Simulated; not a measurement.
Starting geometry of a relaxation of a model of amorphous Ga24O39Lu2, as a machine-learned potential (CHGNet) left it. It is a model cell: composition and starting density were chosen by hand, and all elements were melted together.

```
CELL_PARAMETERS angstrom
      9.34702     0.00000     0.00000
      0.00000     9.34702     0.00000
      0.00000     0.00000     9.34702
ATOMIC_POSITIONS crystal
  Ga 0.34995 0.33990 0.60650
  Ga 0.19179 0.94364 0.22473
  Ga 0.47805 0.42348 0.11215
  Ga 0.21592 0.53638 0.31910
  Ga 0.17107 0.28885 0.05710
  Ga 0.15899 0.63143 0.80108
  Ga 0.09089 0.82286 0.51181
  Ga 0.85364 0.56968 0.61851
  Ga 0.83564 0.70584 0.30644
  Ga 0.45726 0.72799 0.26080
  Ga 0.84425 0.04587 0.43985
  Ga 0.29577 0.03016 0.67101
  Ga 0.57827 0.07201 0.59349
  Ga 0.48671 0.69539 0.62588
  Ga 0.89344 0.37784 0.28490
  Ga 0.17462 0.18822 0.40436
  Ga 0.60408 0.16816 0.26715
  Ga 0.36318 0.82912 0.93292
  Ga 0.66831 0.66839 0.00252
  Ga 0.73467 0.86521 0.77225
  Ga 0.63129 0.39357 0.77792
  Ga 0.97567 0.81754 0.00911
  Ga 0.94256 0.50961 0.00772
  Ga 0.47528 0.14336 0.94100
  O  0.99108 0.18072 0.49430
  O  0.57605 0.20017 0.77712
  O  0.35220 0.68508 0.78140
  O  0.58219 0.82161 0.91215
  O  0.41209 0.16432 0.52917
  O  0.20467 0.98125 0.42192
  O  0.61779 0.11113 0.07523
  O  0.46879 0.90975 0.64235
  O  0.15526 0.77762 0.93940
  O  0.36472 0.30128 0.00282
  O  0.11034 0.47470 0.91322
  O  0.89942 0.85180 0.42761
  O  0.36326 0.86545 0.14584
  O  0.23676 0.38286 0.44631
  O  0.77665 0.03044 0.64471
  O  0.43638 0.66834 0.44143
  O  0.63923 0.02898 0.40129
  O  0.15391 0.71928 0.34985
  O  0.33854 0.01829 0.87874
  O  0.84595 0.53007 0.41072
  O  0.83041 0.37315 0.09030
  O  0.10950 0.94699 0.67515
  O  0.35838 0.56810 0.17652
  O  0.86726 0.95247 0.89695
  O  0.82159 0.18764 0.28458
  O  0.55118 0.35073 0.27614
  O  0.70028 0.70793 0.64644
  O  0.49150 0.46725 0.65550
  O  0.65442 0.71093 0.20202
  O  0.03862 0.65297 0.63824
  O  0.00407 0.95772 0.14955
  O  0.58841 0.49162 0.95549
  O  0.84398 0.66046 0.90057
  O  0.93950 0.66613 0.14603
  O  0.03314 0.20031 0.94747
  O  0.08472 0.41285 0.21127
  O  0.21355 0.15435 0.20987
  O  0.81902 0.40020 0.71372
  O  0.21136 0.22461 0.69951
  Lu 0.85820 0.12397 0.06183
  Lu 0.99580 0.14640 0.72764
```

The numbers are results of PBE, scalar-relativistic without spin-orbit coupling (plane waves to 420 eV, PAW), not measurements. Sampling: the zone centre alone; Fermi-Dirac width 0.02 eV; no spin polarisation. The cell may change its shape at fixed volume.

Neighbours within Ga-Ga 2.68 Å, Ga-O 2.40 Å, Ga-Lu 3.40 Å, O-O 1.58 Å, O-Lu 2.78 Å, Lu-Lu 4.11 Å count as bonded. Two cations that share two anions don't count as bonded, nor two that share one unless they lie closer than Ga-Ga 2.61 Å, Ga-Lu 3.31 Å, Lu-Lu 4.00 Å.

Problem. What does the relaxation do?

Solution. The energy falls by 23 meV/atom in 28 steps, and the largest force component goes from 0.47 to 0.019 eV/Å. Self-consistency was reached. Stress components of up to 1.5 GPa stay. Mean coordination at one set of cut-offs (metal atoms count anions alone where O, N, F or Cl are present): Ga 4.33 to 4.46, O 2.97 to 3.05, Lu 6.00 to 6.00.

Problem. Which 6 atoms move most, and how (Å, apart from the cell's own change and a common shift)?

Solution. 
```
atom     dx     dy     dz
----  -----  -----  -----
Ga23  -0.33  -0.28  -0.82
O40   -0.60   0.54   0.29
O39    0.20   0.75  -0.32
O32    0.54   0.18   0.38
O42   -0.53  -0.37   0.05
Ga19   0.11   0.12   0.55
```
